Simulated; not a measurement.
Surface energy of the (321) surface of fcc Pd in its 1x1 cell, outermost plane spacing 0.53 Å in the ideal cut, worked from total energies, which count from the potentials' own zero.

Computed with PBE (plane waves to 420 eV, PAW).

Model: 20-atom slab, 10.0 Å thick at the start (thin: gaps and levels are the slab's own), 8x6x1 mesh, Fermi-Dirac 0.1 eV, dipole correction, all atoms relaxed; held to the start's symmetry, so lower structures may exist; no spin, no spin-orbit, no U.

| quantity | value |
|---|---|
| slab, Pd20 | -139451.2484 eV |
| bulk cell, Pd, on the slab's in-plane mesh | -6972.8525 eV |
| area of one face | 29.096 Å² |

Task: What surface energy follows, as the mean over the slab's two faces?

Result: the slab holds N = 20 bulk cells, so E(slab) − N·E(bulk) = 5.802 eV. Divided by 2A = 58.19 Å² this is 99.7 meV/Å², and with 1 eV/Å² = 16.02 J/m², γ = 1.60 J/m².
